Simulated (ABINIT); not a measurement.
# A self-consistent single point of Mn3Ge (Fm-3m, 4 atoms in the cell) with ABINIT

Method: LDA (PW92), norm-conserving pseudopotentials (PseudoDojo nc-sr-04 LDA standard) (plane waves; ABINIT).

Input:

```
# Mn3Ge, PseudoDojo nc-sr-04 LDA standard
pp_dirpath "./"
pseudos "Mn.upf, Ge.upf"
acell 3*1.0
rprim
         0.0000000000    5.4470127220    5.4470127220
         5.4470127220    0.0000000000    5.4470127220
         5.4470127220    5.4470127220    0.0000000000
natom 4
ntypat 2
znucl 25 32
typat 1 1 1 2
xcart
         2.7235063610    2.7235063610    2.7235063610
         8.1705190831    8.1705190831    8.1705190831
         5.4470127220    5.4470127220    5.4470127220
         0.0000000000    0.0000000000    0.0000000000
ecut 48 Ha
nsppol 2
spinat
      0 0 4
      0 0 4
      0 0 4
      0 0 0
occopt 3
tsmear 0.00367493
nband 46
kptopt 1
ngkpt 7 7 7
nshiftk 1
shiftk 0 0 0
nstep 60
tolvrs 1.0e-12
prtwf 0
prtden 0
prtvol 1
enunit 1
```

Output, abridged:

```
 Symmetries : space group Fm -3 m (#225); Bravais cF (face-center cubic)

 -outvars: echo values of preprocessed input variables --------
            acell      1.0000000000E+00  1.0000000000E+00  1.0000000000E+00 Bohr
             ecut      4.80000000E+01 Hartree
           enunit           1
              ixc       -1012
         kptrlatt        7    0    0      0    7    0      0    0    7
          kptrlen      5.39226749E+01
            natom           4
            nband          46
            ngfft          50      50      50
             nkpt          20
           nspden           2
           nsppol           2
            nstep          60
             nsym          48
           ntypat           2
           occopt           3
            rprim      0.0000000000E+00  5.4470127220E+00  5.4470127220E+00
                       5.4470127220E+00  0.0000000000E+00  5.4470127220E+00
                       5.4470127220E+00  5.4470127220E+00  0.0000000000E+00
          spgroup         225
           spinat      0.0000000000E+00  0.0000000000E+00  4.0000000000E+00
                       0.0000000000E+00  0.0000000000E+00  4.0000000000E+00
                       0.0000000000E+00  0.0000000000E+00  4.0000000000E+00
                       0.0000000000E+00  0.0000000000E+00  0.0000000000E+00
           tolvrs      1.00000000E-12
           tsmear      3.67493000E-03 Hartree
            typat      1  1  1  2
             xred      2.5000000000E-01  2.5000000000E-01  2.5000000000E-01
                       7.5000000000E-01  7.5000000000E-01  7.5000000000E-01
                       5.0000000000E-01  5.0000000000E-01  5.0000000000E-01
                       4.5896619838E-12  4.5896619838E-12  4.5896619838E-12
            znucl       25.00000   32.00000

== DATASET  1 ==================================================================

 Real(R)+Recip(G) space primitive vectors, cartesian coordinates (Bohr,Bohr^-1):
 R(1)=  0.0000000  5.4470127  5.4470127  G(1)= -0.0917934  0.0917934  0.0917934
 R(2)=  5.4470127  0.0000000  5.4470127  G(2)=  0.0917934 -0.0917934  0.0917934
 R(3)=  5.4470127  5.4470127  0.0000000  G(3)=  0.0917934  0.0917934 -0.0917934
 Unit cell volume ucvol=  3.2322516E+02 bohr^3
 Angles (23,13,12)=  6.00000000E+01  6.00000000E+01  6.00000000E+01 degrees

 getcut: wavevector=  0.0000  0.0000  0.0000  ngfft=  50  50  50
         ecut(hartree)=     48.000   => boxcut(ratio)=   2.08202

12 -1012 2 -1 1430                            pspcod,pspxc,lmax,lloc,mmax
     nproj     2     2     2

12 -1012 2 -1 1524                            pspcod,pspxc,lmax,lloc,mmax
     nproj     2     2     2

   4.67896236E+03                                ecore*ucvol(ha*bohr**3)

_setup2: Arith. and geom. avg. npw (full set) are    5135.332    5135.315

--- !BeginCycle
solver: {iscf: 7, nstep: 60, nline: 4, wfoptalg: 0, }
tolerances: {tolvrs: 1.00E-12, }
...

     iter   Etot(hartree)     deltaE(h) residm    vres2    magn
 ETOT  1  -415.00517457605    -4.15E+02 3.45E-01 7.14E+02 7.049
 ETOT  2  -410.99773096433     4.01E+00 6.94E-02 6.36E+04 2.455
 ETOT  3  -415.51503012033    -4.52E+00 3.22E-01 1.62E+03 6.546
 ETOT  4  -415.63107602745    -1.16E-01 1.55E-02 9.37E+01 5.657
 ETOT  5  -415.63891135969    -7.84E-03 2.39E-03 8.82E+01 4.607
 ETOT  6  -415.64536764487    -6.46E-03 1.54E-03 4.80E+01 4.072
   [... 17 lines left out ...]
 ETOT 24  -415.66201927385    -2.05E-10 5.15E-05 2.21E-08 1.084
 ETOT 25  -415.66201927388    -2.90E-11 2.34E-05 8.08E-12 1.084
 ETOT 26  -415.66201927388     2.73E-12 4.77E-05 1.25E-11 1.084
 ETOT 27  -415.66201927388    -1.19E-12 2.18E-05 1.56E-12 1.084
 ETOT 28  -415.66201927387     8.47E-12 4.45E-05 9.88E-14 1.084

 At SCF step   28       vres2   =  9.88E-14 < tolvrs=  1.00E-12 =>converged.

 Cartesian components of stress tensor (hartree/bohr^3)
  sigma(1 1)=  5.81727107E-04  sigma(3 2)=  0.00000000E+00
  sigma(2 2)=  5.81727107E-04  sigma(3 1)=  0.00000000E+00
  sigma(3 3)=  5.81727107E-04  sigma(2 1)=  0.00000000E+00

 Integrated electronic and magnetization densities in atomic spheres:
 Radius=ratsph(iatom), smearing ratsm=  0.0000. Diff(up-dn)=approximate z local magnetic moment.
 Atom    Radius    up_density   dn_density  Total(up+dn)  Diff(up-dn)
    1   2.00000     6.146720     6.893711     13.040431    -0.746991
    2   2.00000     6.146720     6.893711     13.040431    -0.746991
    3   2.00000     7.715903     5.257150     12.973053     2.458754
    4   2.00000     5.822351     5.789292     11.611643     0.033058
  Sum:             25.831694    24.833864     50.665558     0.997830
 Total magnetization (from the atomic spheres):             0.997830
 Total magnetization (exact up - dn):                       1.083802

 ----iterations are completed or convergence reached----

 reduced coordinates (array xred) for    4 atoms
       0.250000000005      0.250000000005      0.250000000005
       0.750000000005      0.750000000005      0.750000000005
       0.500000000005      0.500000000005      0.500000000005
       0.000000000005      0.000000000005      0.000000000005
 cartesian forces (eV/Angstrom) at end:
    1      0.00000000000000     0.00000000000000    -0.00000000000000
    2     -0.00000000000000    -0.00000000000000     0.00000000000000
    3      0.00000000000000    -0.00000000000000    -0.00000000000000
    4      0.00000000000000    -0.00000000000000    -0.00000000000000
 frms,max,avg= 1.4363590E-28 3.1774612E-28   0.000E+00  0.000E+00  0.000E+00 e/A
 length scales=  1.000000000000  1.000000000000  1.000000000000 bohr
              =  0.529177208590  0.529177208590  0.529177208590 angstroms
 Fermi (or HOMO) energy (eV) =  11.78459   Average Vxc (eV)= -14.11062
 Eigenvalues (   eV  ) for nkpt=  20  k points, SPIN UP:
 kpt#   1, nband= 46, wtk=  0.00292, kpt=  0.0000  0.0000  0.0000 (reduced coord)
 -67.88654  -66.14121  -66.11852  -37.08526  -37.08526  -37.08526  -35.30458  -35.30458
 -35.30458  -35.21316  -35.21316  -35.21316  -12.70468  -12.70468  -12.70468  -12.67913
 -12.67913    0.07536    8.11176    8.11176    8.11176    8.11972    8.11972    9.18950
   9.18950    9.18950   11.67852   11.67852   12.57188   12.57188   12.57188   12.97606
  12.97606   14.00089   16.43547   16.43547   16.43547   18.18999   18.18999   18.18999
  20.86614   20.86614   20.86614   22.50423   24.86567   24.86567
 prteigrs : prtvol=0 or 1, do not print more k-points.

 Eigenvalues (   eV  ) for nkpt=  20  k points, SPIN DOWN:
 kpt#   1, nband= 46, wtk=  0.00292, kpt=  0.0000  0.0000  0.0000 (reduced coord)
 -66.88061  -66.85238  -65.40425  -36.06305  -36.06305  -36.06305  -35.99924  -35.99924
 -35.99924  -34.49726  -34.49726  -34.49726  -12.69241  -12.69241  -12.69241  -12.66241
 -12.66241    0.12077    7.79395    7.79395    7.79395    8.56399    8.56399   10.43049
  10.43049   10.43049   12.03219   12.03219   12.03219   12.40807   12.40807   13.36774
  13.36774   14.26162   16.10140   16.10140   16.10140   18.76200   18.76200   18.76200
  21.01401   21.01401   21.01401   22.24404   25.21446   25.21446
 prteigrs : prtvol=0 or 1, do not print more k-points.

--- !EnergyTerms
comment             : Components of total free energy in Hartree
kinetic             :  2.11353859889446E+02
hartree             :  9.13979818049795E+01
xc                  : -7.58759711644081E+01
Ewald energy        : -2.90840658340359E+02
psp_core            :  1.44758604115869E+01
local_psp           : -2.97331838187978E+02
non_local_psp       : -6.88371253209070E+01
internal            : -4.15657890907639E+02
'-kT*entropy'       : -4.12836622881012E-03
total_energy        : -4.15662019273868E+02
total_energy_eV     : -1.13107387624839E+04
band_energy         : -3.48700416927160E+01
...

-Cartesian components of stress tensor (GPa)         [Pressure= -1.7115E+01 GPa]
- sigma(1 1)=  1.71149995E+01  sigma(3 2)=  0.00000000E+00
- sigma(2 2)=  1.71149995E+01  sigma(3 1)=  0.00000000E+00
- sigma(3 3)=  1.71149995E+01  sigma(2 1)=  0.00000000E+00

 Calculation completed.
```

The run converged in 28 iterations.

The starting cell comes from a database of computed structures (which also holds hypothetical and non-ambient phases and stackings), without a prior relaxation at this level. The magnetic order is the one reached from the typed start; others were not searched systematically. With a pressure of about -17 GPa the cell is away from its equilibrium volume at this level.

Cost on one core of a shared machine: roughly 20 min.
